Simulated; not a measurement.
**A computed series for PbI2: response to strain**

Start from PbI$_{2}$ in the CdI2 type structure (space group P-3m1, No. 164; a = 4.560 Å, c = 7.054 Å). Axes: x lies along a and z along c of the hexagonal cell.

Strains are applied to the cell and any free atomic positions relax; under biaxial strain the out-of-plane vector relaxes too.

Computed with r2SCAN+rVV10, no SOC.

Candidates:
(a) strain tensor (xx, yy, zz, yz, xz, xy) = (−1.49, −0.86, +0.20, +0.55, −0.41, −0.08) %
(b) strain tensor (xx, yy, zz, yz, xz, xy) = (−0.96, +1.36, +1.98, +0.02, −1.55, −1.00) %
(c) biaxial strain −0.64 %, plane normal [001], relaxed out of plane
(d) biaxial strain +3.91 %, plane normal [001], relaxed out of plane

For the base:

| Property | Result |
|---|---|
| Band gap | 2.58 eV |

Task: Order them by band gap, lowest first.

Result: (d) biaxial strain +3.91 %, plane normal [001], relaxed out of plane (2.39 eV), (a) strain tensor (xx, yy, zz, yz, xz, xy) = (−1.49, −0.86, +0.20, +0.55, −0.41, −0.08) % (2.57 eV), (c) biaxial strain −0.64 %, plane normal [001], relaxed out of plane (2.59 eV), (b) strain tensor (xx, yy, zz, yz, xz, xy) = (−0.96, +1.36, +1.98, +0.02, −1.55, −1.00) % (2.64 eV)

Spin-orbit coupling, missing from the scalar runs, can matter with I and Pb. Whether these cells are dynamically stable was not tested.
